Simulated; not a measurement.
Consider CsPbBr$_{3}$ in the cubic perovskite structure (space group Pm-3m, No. 221; a = 5.872 Å).

The change: H takes the place of Cs on all its sites; the structure is relaxed again.

Levels (PAW): PBEsol (420 eV, scalar-relativistic without spin-orbit coupling); r2SCAN (500 eV, no SOC).

The geometry is relaxed with PBEsol in the cubic symmetry, which holds H at the centre of its cage, 3.97 Å from the nearest Br. The moment sits on this nearly isolated H atom; H moving off-centre to bond with Br was not tested.

```
Item                                Value
--------------------------  -------------
PBEsol pressure                   0.0 GPa
PBEsol largest site moment        0.91 μB
PBEsol magnetic state       ferromagnetic
```

With r2SCAN at the same geometry, the pressure goes from zero to 0.4 GPa; the largest site moment is nearly the same (0.94 μB against 0.91 μB with PBEsol); the magnetic state remains ferromagnetic.

Other magnetic orders were not ruled out. Single points use the geometry relaxed with PBEsol. Their cutoffs differ, which shifts pressures a little. No phonon test of stability was made. As relaxed here, PbHBr3 is a hypothetical phase, not in the database extracts checked. Many cubic perovskites are stable only at high temperature; tilts and polar distortions were not tested. This is not the structure that CsPbBr3 has at room temperature and ambient pressure.
